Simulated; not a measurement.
```yaml
crystal:
  lattice:
    - [3.16816, 0.00000, 0.00000]
    - [-1.58408, 2.74371, 0.00000]
    - [0.00000, 0.00000, 6.83279]
  atoms:
    - { symbol: S, position: [0.66667, 0.33333, 0.27121] }
    - { symbol: W, position: [0.33333, 0.66667, 0.50000] }
    - { symbol: S, position: [0.66667, 0.33333, 0.72879] }
```

No spin polarisation.

Method: r2SCAN+rVV10, PAW, 500 eV (spin-orbit coupling left out). k-mesh 12×12×5 (Γ-centred); smearing 0.05 eV (Fermi–Dirac).

Question: Predict the gap character and band gap.

Answer: The gap character (in this cell's own zone, which can be folded) is indirect, A → k = (0.167, 0.167, 0) in the run's primitive reciprocal basis and the band gap comes out as 1.49 eV.

With W present, leaving out spin-orbit coupling can shift gaps and masses markedly. Relaxations keep the symmetry of their start, so a distortion to a lower symmetry or another phase is not found.
